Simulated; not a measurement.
Structure of amorphous Ti20O42Zr (periodic cell):

```
Ti20ZrO42
1.0
    9.15031    -0.37126     0.08242
   -0.37126     9.51432    -0.01045
    0.08242    -0.01045     8.91794
Ti O Zr
20 42 1
Direct
  0.99185   0.09195   0.61173
  0.52306   0.84603   0.33630
  0.81045   0.05141   0.32115
  0.11249   0.51507   0.96695
  0.90747   0.20337   0.96260
  0.46139   0.57086   0.16173
  0.20858   0.61005   0.65462
  0.61639   0.48032   0.81041
  0.29355   0.31778   0.67767
  0.84766   0.40309   0.20923
  0.18483   0.34342   0.36845
  0.68419   0.61012   0.49013
  0.14623   0.87375   0.45012
  0.36870   0.77854   0.92965
  0.63871   0.22970   0.60219
  0.56485   0.08942   0.89868
  0.91734   0.74317   0.19428
  0.03635   0.87164   0.86375
  0.22084   0.15366   0.03017
  0.67705   0.85940   0.71423
  0.24088   0.17019   0.25377
  0.43731   0.46142   0.75121
  0.36116   0.41035   0.23923
  0.58996   0.04218   0.68574
  0.65346   0.35450   0.25783
  0.59061   0.04496   0.31814
  0.35882   0.72539   0.72685
  0.08841   0.67556   0.83497
  0.90597   0.79911   0.99559
  0.65666   0.81870   0.50948
  0.79954   0.15763   0.50632
  0.15005   0.22449   0.54300
  0.01171   0.39693   0.33816
  0.58882   0.53923   0.01201
  0.55137   0.87771   0.89323
  0.86755   0.92371   0.73380
  0.44019   0.14130   0.05726
  0.87918   0.19290   0.19987
  0.77465   0.86877   0.24772
  0.24384   0.90814   0.94917
  0.12618   0.96112   0.65861
  0.81966   0.59928   0.34011
  0.04506   0.05384   0.98421
  0.34949   0.87947   0.42054
  0.84010   0.37891   0.99998
  0.29455   0.59357   0.02386
  0.68742   0.65936   0.72457
  0.62238   0.27531   0.80960
  0.15262   0.43753   0.76636
  0.29463   0.19415   0.82666
  0.69083   0.43387   0.58569
  0.98422   0.99980   0.42206
  0.92991   0.21029   0.76269
  0.73484   0.08360   0.98016
  0.12199   0.31665   0.02686
  0.98697   0.56787   0.11652
  0.52887   0.62772   0.36201
  0.08872   0.81934   0.25500
  0.45605   0.24361   0.51543
  0.26701   0.47564   0.51002
  0.09383   0.70406   0.52925
  0.45739   0.77594   0.15037
  0.47328   0.21814   0.27435
```

Methods: PBE, scalar-relativistic without spin-orbit coupling; r2SCAN, scalar-relativistic without spin-orbit coupling; HSE06, scalar-relativistic without spin-orbit coupling. Neutral PBE cell, which sets geometry, pressure and energy: sampling: a 2×2×2 Γ-centred mesh; Fermi-Dirac width 0.02 eV; no spin polarisation. Exact exchange is cut at the faces of this 9 Å cell, which leaves hybrid gaps a finite-size error.

A CHGNet melt-quench gave the starting glass, which DFT then relaxed. O atoms were pushed apart under 1.9 Å during the dynamics, to hinder bonds among them. The hot cell started wider than the set density and was brought back towards it in steps. It is the lowest in DFT energy of 2 quenches. It is a model cell: composition and starting density were chosen by hand, and all elements were melted together. No dispersion term was used. Its density started from a set value of 3.69 and ended at 3.69 g/cm³. The simulated quench (nominally 360 K/ps over its main leg) is rapid and tends to freeze in more defects than a deposited or slowly cooled glass has. Values belong to this one cell and scatter from quench to quench. The volume was held where the preparation left it and the shape relaxed.

**Question.** Give the pressure, the energy against reference phases and the spacing of the highest filled and lowest empty levels.

**Answer.** 
- Pressure on a 2×2×2 Γ-centred mesh = 17.3 kbar
- Largest force and stress component on that mesh (the relaxation ran on the zone centre alone) = 0.10 eV/Å and 1.8 GPa
- Energy relative to anatase TiO2 + monoclinic ZrO2 (lowest mix at this level among the phases computed, not always the ambient ones) = 0.134 eV/atom
- Level gap on a 2×2×2 Γ-centred mesh (PBE) = 2.71 eV
- Level gap at the zone centre (PBE) = 2.74 eV
- Level gap at the zone centre (r2SCAN) = 3.08 eV
- Level gap at the zone centre (HSE06) = 4.27 eV
- Distance between the nearest levels spread over more than a fifth of the atoms or a third of the atoms of their main element (six at least) (PBE, zone centre) = 2.95 eV

**Question.** At PBE and the zone centre, how localised are the states just below and above the Fermi level (participation number: the atoms over which a state spreads)?

**Answer.** The highest filled state is spread over 12.3 atoms' worth, largest on O29, with weights by element (charge in smoothed Voronoi cells) O 0.93, Ti 0.07, Zr 0.00. The lowest empty state is spread over 15.4 atoms' worth, largest on Ti18, with weights by element (charge in smoothed Voronoi cells) Ti 0.82, O 0.18, Zr 0.01.

At PBE the levels at the filled edge of the gap are localised (band-tail or defect states).

Cut-offs for bonds: Ti-Ti 3.12 Å, Ti-O 2.54 Å, Ti-Zr 3.27 Å, O-O 1.58 Å, O-Zr 2.65 Å, Zr-Zr 3.41 Å. Two cations that share two anions don't count as bonded, nor two that share one unless they lie closer than Ti-Ti 3.04 Å, Ti-Zr 3.18 Å, Zr-Zr 3.32 Å.

Added carriers, by PBE, scalar-relativistic without spin-orbit coupling on the zone centre alone. Charged cells keep the cell fixed and stand in a uniform background, with no image correction, at a width of 0.01 eV; where the count is odd the moment is locked at 1 μB, unless the neutral cell bore moments. Each starts from the undistorted neutral geometry alone. PBE's self-interaction favours spread-out carriers, so it can miss traps that a hybrid finds.

**Question.** What happens at PBE when the cell takes an extra electron and the atoms relax?

**Answer.** Relaxation lowers the charged cell by 0.05 eV. The largest moves are O22 0.06 Å, O28 0.06 Å, O25 0.05 Å, O55 0.04 Å. The level that holds the added charge spreads over 16.6 atoms' worth, most on Ti4 (weight 0.12): a carrier spread over the cell. No bond crosses its cut-off with a change of over 0.15 Å (metal-metal contacts aside). Made neutral again at that geometry, the cell lies +0.07 eV from the neutral start.

**Question.** What happens at PBE when the cell takes a hole and the atoms relax?

**Answer.** Relaxation lowers the charged cell by 0.22 eV. The largest moves are O39 0.16 Å, Ti18 0.16 Å, O28 0.13 Å, O30 0.12 Å. The level that was emptied spreads over 3.9 atoms' worth, most on O29 (weight 0.47): a localised (trapped) carrier, which neighbours of that atom can share. Bonds broken: Ti2-O39. Made neutral again at that geometry, the cell lies +0.66 eV from the neutral start.
